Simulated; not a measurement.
The reference is SnS in the rock salt structure (space group Fm-3m, No. 225; a = 5.8487 Å; a model cell).

(Cell as relaxed with PBE.)

Levels (PAW): PBE (420 eV, no spin-orbit coupling); PBEsol (420 eV, spin-orbit coupling left out).

Each level relaxes its own structure.

```tsv
base	PBE	PBEsol
volume per atom	25.01 Å³	23.69 Å³
lattice parameter a	5.849 Å	5.744 Å
```

It is then changed as follows: the cell is scaled by 1.0463 in all directions; the atoms relax in the strained cell.

```tsv
quantity	PBE	PBEsol
energy relative to the base (free energy F)	+70 meV/atom	[?]
pressure	-5.5 GPa	[?]
```

**Question.** What does PBEsol give?

**Answer.** 
- energy relative to the base (free energy F), PBEsol: +75 meV/atom
- pressure, PBEsol: -6.2 GPa

PBE's energy relative to the base lies 4.9 meV/atom below PBEsol's; PBE's pressure lies 0.7 GPa above PBEsol's. Neither level is exact; PBEsol is the comparison here, not a measurement.

No phonon test of stability was made. The base started in P3_121 and relaxed to Fm-3m at this level. All final runs are without spin polarisation.
